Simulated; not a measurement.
A zone-centre phonon calculation of Cr (P6_3/mmc, 2 atoms in the cell) with the program.

Method of the run: LDA (PW92), default PAW files made with PBE (plane waves).

```yaml
crystal:
  lattice:
    - [2.43626, 0.00000, 0.00000]
    - [-1.21813, 2.10986, 0.00000]
    - [0.00000, 0.00000, 4.46821]
  atoms:
    - { symbol: Cr, position: [0.33333, 0.66667, 0.25000] }
    - { symbol: Cr, position: [0.66667, 0.33333, 0.75000] }
```

Reference input (self-consistent single point, DFT, LDA (PW92), plane waves, default PAW files made with PBE): basis.ecutwfc = 420 eV; kpoints.mp_grid.grid = 15 15 8; hamiltonian.xc = lda; hamiltonian.pseudopotentials = {kind: paw} (the program's default PAW files); scf.occupations.method = gaussian; scf.occupations.width = 0.1 eV. This run's input differs from it in these lines:

Input:
```diff
@@ -11,3 +11,3 @@
 kpoints:
-  mp_grid: { grid: [15, 15, 8] }
+  mp_grid: { grid: [10, 10, 5] }
 hamiltonian:
@@ -17,6 +17,4 @@
   occupations: { method: gaussian, width: 0.1 }
-output:
-  forces: true
-  eigenvalues: true
-  stress: true
+phonons:
+  method: dfpt
```

Log, with long lists cut:

```
SCF iter   1: F=—  HF=-6645.277480 eV  |F-HF|=—  |Δ(HF+E_count)|=         —  Δρ=8.29e-3  dr2=7.49e-3  ethr=1.77e-3  ⟨swp⟩=3.8  Hψ=6031  notcnv=0
all-band conjugate gradients solve this SCF's bands
preconditioner: auto → none
SCF iter   2: F=—  HF=-6645.276421 eV  |F-HF|=—  |Δ(HF+E_count)|=   1.06e-3  Δρ=4.67e-3  dr2=2.99e-3  ethr=2.68e-5  ⟨swp⟩=1.0  Hψ=2418  notcnv=0
   [... lines left out ...]
SCF iter   5: F=—  HF=-6645.275734 eV  |F-HF|=—  |Δ(HF+E_count)|=   1.05e-5  Δρ=4.31e-5  dr2=1.88e-7  ethr=1.88e-8  ⟨swp⟩=2.0  Hψ=2258  notcnv=0
SCF iter   6: F=—  HF=-6645.275745 eV  |F-HF|=—  |Δ(HF+E_count)|=   1.10e-5  Δρ=8.03e-6  dr2=9.10e-9  ethr=6.72e-10  ⟨swp⟩=2.0  Hψ=2197  notcnv=0  defer=2
SCF iter   7: F=—  HF=-6645.275745 eV  |F-HF|=—  |Δ(HF+E_count)|=  5.00e-11  Δρ=5.36e-7  dr2=3.63e-11  ethr=3.25e-11  ⟨swp⟩=2.0  Hψ=2178  notcnv=0  defer=2
SCF iter   8: F=-6645.275745 eV  HF=-6645.275745 eV  |F-HF|=2.73e-12  |Δ(HF+E_count)|=  6.37e-12  Δρ=2.23e-8  dr2=5.89e-14  ethr=1.00e-12  ⟨swp⟩=4.5  Hψ=6188  notcnv=0
SCF 1 converged in 8 iterations: F = -6645.275745 eV  dr2 = 5.89e-14
DFPT response loops at Γ: preconditioner auto → Kerker (q_TF=auto, 2.820 Å⁻¹) (partly filled bands, converged f_vac=0.000) …
Free energy (F): -6645.275745 eV
Internal energy: -6645.261758 eV  (E = F + TS)
E sigma→0 (E₀):  -6645.268751 eV
Entropy (-TS):   -0.013988 eV (-6.994 meV/atom)
Fermi energy:    19.037465 eV
--- Phonons (Γ-DFPT): 2 representative perturbations + reference, on 93 of 500 k-points (Σ response iterations 6) ---
  k mesh reduced under 4 symmetry operations, with k and −k counted as one. Each operation leaves every solved displacement unchanged or reverses it
  ASR residual: 3.131e-6 → 0.000e0 eV/Å²; symmetrization residual: 4.565e-6 eV/Å²
  ASR residual per site (eV/Å²): 3.13e-6 3.13e-6
  Γ frequencies (cm⁻¹): 0.00 0.00 0.00 55.33 55.33 344.34
  non-analytic LO–TO correction: not included (Born effective charges unavailable; polar crystals: no LO–TO splitting at Γ)
```

The run converged in 8 iterations. 

Summary of the result:
| Item | Result |
|---|---|
| Free energy E − TS (on the zero of these files) | -6645.2757 eV |
| Fermi level (on the code's own zero) | 19.04 eV |
| Zone-centre frequencies (cm⁻¹; negative means imaginary) | 0, 0, 0, 55, 55, 344 |

This is hexagonal close-packed Cr, not the body-centred cubic phase that chromium has at ambient conditions. The frequencies are for the 10 × 10 × 5 mesh and weren't checked against denser ones; in a metal, a soft pair like that at 55 cm⁻¹ can shift markedly with mesh and smearing.

The starting cell comes from a database of computed structures (which also holds hypothetical and non-ambient phases and stackings), without a prior relaxation at this level. Its lattice was rescaled by up to half a per cent. Spin polarisation is off.
